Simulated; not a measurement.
A run: TiSe2 with a change (isotropic strain +2.94 %); plane-wave PAW DFT at the PBE-D3(BJ) level (420 eV), no spin-orbit coupling.

Input:

Input:
```yaml
crystal:
  lattice:
    - [3.5823663236, 0, 0]
    - [-1.7911831618, 3.1024202419, 0]
    - [0, 0, 6.0445190116]
  atoms:
    - { symbol: Ti, position: [0, 0, 0] }
    - { symbol: Se, position: [0.6666666667, 0.3333333333, 0.2648145705] }
    - { symbol: Se, position: [0.3333333333, 0.6666666667, 0.7351854295] }
basis: { ecutwfc: 420, ecutrho_ratio: 4, xc_grid: 2, fft_grid_basis: typed }
kpoints: { mp_grid: { grid: [19, 19, 10] } }
hamiltonian:
  xc: pbe
  dispersion: d3bj
  pseudopotentials: { kind: paw }
scf: { occupations: { method: fermi_dirac, width: 0.1 }, convergence: { dr2_threshold: 0.0000000003 } }
relax: { f_tol: 0.005, max_steps: 50 }
output: { forces: true, stress: true }
checkpoint: { write: state.ck, write_every: 1000 }
```

Output (explanatory and most iteration lines left out):

```
Relaxation: its limit of steps is 50 (relax.max_steps)
Pseudopotential: Ti, paw, valence charge 12
Pseudopotential: Se, paw, valence charge 16
Crystal: 3 atoms, lattice volume = 67.179 Å³
Basis set: ecut = 420 eV, 1287 PW (Γ), exchange–correlation on 48×48×90 points (8 copies of the dense FFT grid, shifted against one another)
Bands: 27, of which v1, the nominal top of the filled ones, is band 22 counted from 1 (21 counted from 0)
Symmetry: 12 space group operations
Space group: P-3m1 (ITA 164), of the structure as read, at distance tolerance 4.1e-5 Å
k-points: 360 of 3610
Functional: x = pbe(κ = 0.804, μ = 0.2195149727645171), c = pbe(β = 0.06672455060314922)
SCF iter   1: F=—  HF=-13442.361646 eV  |F-HF|=—  |Δ(HF+E_count)|=         —  Δρ=2.21e-3  dr2=7.82e-3  ethr=1.77e-3  ⟨swp⟩=5.3  Hψ=35327  notcnv=0
SCF iter   2: F=—  HF=-13442.364301 eV  |F-HF|=—  |Δ(HF+E_count)|=   2.65e-3  Δρ=3.70e-3  dr2=2.34e-2  ethr=1.78e-5  ⟨swp⟩=2.0  Hψ=14409  notcnv=0
SCF 1 converged in 8 iterations: F = -13442.362076 eV  dr2 = 5.36e-11
relax step   1: F+E_penalty+E_count = -13442.36207568 eV  Δ(F+E_penalty+E_count) = +0.000e0 eV  max|allowed force component| = 7.790e-1 eV/Å  Δτ_max = 0.0000 Å  (8 SCF iters, accepted)
Crystal: 3 atoms, lattice volume = 67.179 Å³
SCF iter   1: F=—  HF=-13442.339543 eV  |F-HF|=—  |Δ(HF+E_count)|=         —  Δρ=1.02e-2  dr2=5.64e-2  ethr=1.31e-4  ⟨swp⟩=1.0  Hψ=40014  notcnv=0
SCF iter   2: F=—  HF=-13442.341384 eV  |F-HF|=—  |Δ(HF+E_count)|=   1.84e-3  Δρ=6.79e-3  dr2=5.44e-2  ethr=1.28e-4  ⟨swp⟩=2.0  Hψ=19080  notcnv=0
SCF 2 converged in 10 iterations: F = -13442.323711 eV  dr2 = 3.50e-12
relax step   2: F+E_penalty+E_count = -13442.32371125 eV  Δ(F+E_penalty+E_count) = +3.836e-2 eV  max|allowed force component| = 1.062e0 eV/Å  Δτ_max = 0.1720 Å  (10 SCF iters, rejected (line search))
Crystal: 3 atoms, lattice volume = 67.179 Å³
SCF iter   1: F=—  HF=-13442.427050 eV  |F-HF|=—  |Δ(HF+E_count)|=         —  Δρ=5.50e-3  dr2=1.53e-2  ethr=3.40e-4  ⟨swp⟩=3.8  Hψ=24255  notcnv=0
SCF iter   2: F=—  HF=-13442.426639 eV  |F-HF|=—  |Δ(HF+E_count)|=   4.11e-4  Δρ=3.92e-3  dr2=1.31e-2  ethr=3.48e-5  ⟨swp⟩=2.0  Hψ=21960  notcnv=0
SCF 3 converged in 9 iterations: F = -13442.422499 eV  dr2 = 1.00e-11
relax step   3: F+E_penalty+E_count = -13442.42249908 eV  Δ(F+E_penalty+E_count) = -6.042e-2 eV  max|allowed force component| = 6.843e-2 eV/Å  Δτ_max = 0.0834 Å  (9 SCF iters, accepted)
Crystal: 3 atoms, lattice volume = 67.179 Å³
SCF iter   1: F=—  HF=-13442.422956 eV  |F-HF|=—  |Δ(HF+E_count)|=         —  Δρ=4.10e-4  dr2=8.98e-5  ethr=1.97e-6  ⟨swp⟩=2.0  Hψ=19996  notcnv=0
SCF iter   2: F=—  HF=-13442.422966 eV  |F-HF|=—  |Δ(HF+E_count)|=   9.75e-6  Δρ=2.57e-4  dr2=1.00e-4  ethr=2.04e-7  ⟨swp⟩=2.0  Hψ=20211  notcnv=0
SCF 4 converged in 7 iterations: F = -13442.422938 eV  dr2 = 6.33e-11
relax step   4: F+E_penalty+E_count = -13442.42293807 eV  Δ(F+E_penalty+E_count) = -4.390e-4 eV  max|allowed force component| = 2.575e-3 eV/Å  Δτ_max = 0.0067 Å  (7 SCF iters, accepted)
SCF converged after 7 iterations
Free energy (F): -13442.422938 eV
Internal energy: -13442.392815 eV  (E = F + TS)
E sigma→0 (E₀):  -13442.407876 eV
Entropy (-TS):   -0.030123 eV (-10.041 meV/atom)
Fermi energy:    9.147972 eV
  E_disp       = -1.235703  (pairwise vdW)
--- Forces (eV/Å), atoms counted from 1 ---
  atom   1  Ti    -0.00000000    -0.00000000     0.00000000
  atom   2  Se    -0.00000000    -0.00000000    -0.00257535
  atom   3  Se    -0.00000000     0.00000000     0.00257535
--- Stress (GPa, compression-positive) ---
       -3.930628       0.000000       0.000000
       -0.000000      -3.930628       0.000000
        0.000000       0.000000      -1.822716
  P = ⅓ Tr σ = -3.2280 GPa (-32.280 kbar)
--- Relaxed structure (4 steps of the walk, 3 accepted, 0 SCFs on fresh bases) ---
  atoms:
    - { symbol: Ti, position: [3.625345535157494e-34, -2.759035841153364e-35, 3.9394759570915083e-103] }
    - { symbol: Se, position: [0.6666666666666665, 0.3333333333333333, 0.2521283697622657] }
    - { symbol: Se, position: [0.3333333333333333, 0.6666666666666666, 0.7478716302377343] }
```

Whether these cells are dynamically stable was not tested. All final runs are without spin polarisation. The cell was made from TiSe2 in the CdI2 type structure (space group P-3m1, No. 164; layered, stacked along the Cartesian z axis) by this change: isotropic strain +2.94 %.
